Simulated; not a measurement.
Input for (Si)8/(ZnS)12 zinc blende (110) superlattice on Si:

Input:
```yaml
crystal:
  lattice:
    - [3.869042202, 0.0, 0.0]
    - [0.0, 5.467349708, 0.0]
    - [0.0, 0.0, 38.532114635]
  atoms:
    - { symbol: Si, position: [0.0, -0.024945678, 0.00092018] }
    - { symbol: Si, position: [0.5, 0.221647655, -0.000057014] }
    - { symbol: Si, position: [0.5, 0.456849012, 0.051051705] }
    - { symbol: Si, position: [0.0, 0.705950649, 0.049424085] }
    - { symbol: Si, position: [0.0, -0.04103355, 0.099718046] }
    - { symbol: Si, position: [0.5, 0.208513907, 0.10107452] }
    - { symbol: Si, position: [0.5, 0.458593021, 0.151130878] }
    - { symbol: Si, position: [0.0, 0.708347816, 0.150003534] }
    - { symbol: Si, position: [0.0, -0.041406979, 0.200179302] }
    - { symbol: Si, position: [0.5, 0.208347816, 0.201306646] }
    - { symbol: Si, position: [0.5, 0.45896645, 0.251592134] }
    - { symbol: Si, position: [0.0, 0.708513907, 0.25023566] }
    - { symbol: Si, position: [0.0, -0.043150988, 0.300258475] }
    - { symbol: Si, position: [0.5, 0.205950649, 0.301886095] }
    - { symbol: Si, position: [0.5, 0.475054322, 0.35039] }
    - { symbol: Si, position: [0.0, 0.721647655, 0.351367194] }
    - { symbol: Zn, position: [0.0, -0.002857926, 0.398910295] }
    - { symbol: S, position: [0.5, 0.268799553, 0.40123553] }
    - { symbol: Zn, position: [0.5, 0.533075963, 0.45136307] }
    - { symbol: S, position: [0.0, 0.778751076, 0.452282484] }
    - { symbol: Zn, position: [0.0, 0.029637759, 0.501785425] }
    - { symbol: S, position: [0.5, 0.278058385, 0.500952502] }
    - { symbol: Zn, position: [0.5, 0.5291013, 0.550938052] }
    - { symbol: S, position: [0.0, 0.777693937, 0.551408312] }
    - { symbol: Zn, position: [0.0, 0.029158903, 0.601133127] }
    - { symbol: S, position: [0.5, 0.277882673, 0.600822512] }
    - { symbol: Zn, position: [0.5, 0.52905743, 0.650643909] }
    - { symbol: S, position: [0.0, 0.777718116, 0.650865985] }
    - { symbol: Zn, position: [0.0, 0.02905743, 0.700666271] }
    - { symbol: S, position: [0.5, 0.277718116, 0.700444195] }
    - { symbol: Zn, position: [0.5, 0.529158903, 0.750177053] }
    - { symbol: S, position: [0.0, 0.777882673, 0.750487668] }
    - { symbol: Zn, position: [0.0, 0.0291013, 0.800372128] }
    - { symbol: S, position: [0.5, 0.277693937, 0.799901868] }
    - { symbol: Zn, position: [0.5, 0.529637759, 0.849524755] }
    - { symbol: S, position: [0.0, 0.778058385, 0.850357678] }
    - { symbol: Zn, position: [0.0, 0.033075963, 0.89994711] }
    - { symbol: S, position: [0.5, 0.278751076, 0.899027696] }
    - { symbol: Zn, position: [0.5, 0.497142074, 0.952399885] }
    - { symbol: S, position: [0.0, 0.768799553, 0.95007465] }
basis:
  ecutwfc: 500
  ecutrho_ratio: 4
  xc_grid: 4
kpoints:
  mp_grid: { grid: [6, 5, 1] }
hamiltonian:
  xc: r2scan
  dispersion: none
  pseudopotentials: { kind: paw }
scf:
  n_extra_bands: 20
  occupations: { method: fermi_dirac, width: 0.01 }
  convergence: { dr2_threshold: 0.000000001 }
output:
  eigenstates:
    kpoints:
      - [0, 0, 0]
      - [0, 0, 0.5]
      - [0.5, 0.5, 0]
      - [0.5, 0, 0]
      - [0, 0.5, 0]
    e_range: [-4, 6]
    localisation: true
  eigenvalues: true
```

Calculation: r2SCAN (plane waves to 500 eV, PAW). Scalar-relativistic, without spin–orbit coupling. Its k-point mesh 6×5×1, Fermi–Dirac width 0.01 eV.

Write the closing report of this run, without the band table and long remarks, to eight decimals at most.


```
SCF converged after 13 iterations
Free energy (F): -61025.080626 eV
Harris-Foulkes:  -61025.080626 eV  (|F-HF|=4.37e-11)
Internal energy: -61025.080626 eV  (E = F + TS)
E sigma→0 (E₀):  -61025.080626 eV
Fermi energy:    6.799959 eV
--- Per-component energies (eV) ---
  E_band       = -77.446471
  E_kinetic    = 3481.843845
  E_local      = -89748.857614  (includes V_loc(G=0)·N_el)
  E_nonlocal   = 8156.875911
  E_hartree    = 42755.697127
  E_xc         = -3405.454547
  E_vxc        = -2563.726269  (∫ρ·V_xc dr)
  E_paw        = -37831.484111  (= ΣΔE_a)
  E_vpaw       = -5033.976895  (= ΣTr[D̂ρ^β])
  E_aug_tail   = -0.000583  (compensation charges beyond the density's cutoff)
  E_vtau       = 118.999222  (kinetic-family band-sum trace: ∫τ·v_τ [+ j·A + Jᵃ·Aᵃ] dr)
  E_ewald      = 15571.030899
  E_core_change = -4.731553  (= ΣΔE_core)
  E_smearing   = 0.000000  (= −TS)
  E_closure    = 0.000000  (closes the sum)
  Σ components = -61025.080626   (vs F -61025.080626, Δ=0.00e0)
```

Cost: around 8 core-minutes (rough).
